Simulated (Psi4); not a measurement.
Psi4 1.11, MP2/cc-pvdz, freeze_core True: di-tert-butyl disulfide (CC(C)(C)SSC(C)(C)C), 28 atoms. The geometry is a generated start, not checked to be a minimum at this level.

```
Quantity                                         Result
-----------------------  ------------------------------
task                                             energy
method                                              mp2
basis                                           cc-pvdz
freeze_core                                        true
scf_type                                   df (default)
guess                    auto, which took SAD (default)
diis_max_vecs                              10 (default)
scf_initial_accelerator                 adiis (default)
e_convergence                           1e-08 (default)
d_convergence                           1e-08 (default)
basis functions                                     238
```

On 4 threads. Build: conda-forge: OpenMP (LLVM), MKL, Libint2. Single runs; times are not shown.

Values of memory tried: 8 GB, 4 GB, 2 GB, 1 GB, 0.5 GB, 0.3 GB.

Question: How low can the memory setting go, and what changes on the way?

Answer: It runs down to 0.3 GB, the lowest tried, with the same result. At 8 GB: SCF: fitted integrals in core. From 0.3 GB down: SCF: fitted integrals on disk.

```
memory                           path  peak memory
------  -----------------------------  -----------
8 GB    SCF: fitted integrals in core      1.0 GiB
4 GB    SCF: fitted integrals in core      1.0 GiB
2 GB    SCF: fitted integrals in core      1.0 GiB
1 GB    SCF: fitted integrals in core     0.96 GiB
0.5 GB  SCF: fitted integrals in core     0.90 GiB
0.3 GB  SCF: fitted integrals on disk     0.71 GiB
```

Peak memory is the kernel's count for the largest process, libraries included and scratch files not. The peak passes the setting at 1 GB, 0.5 GB, 0.3 GB: it is no hard cap.
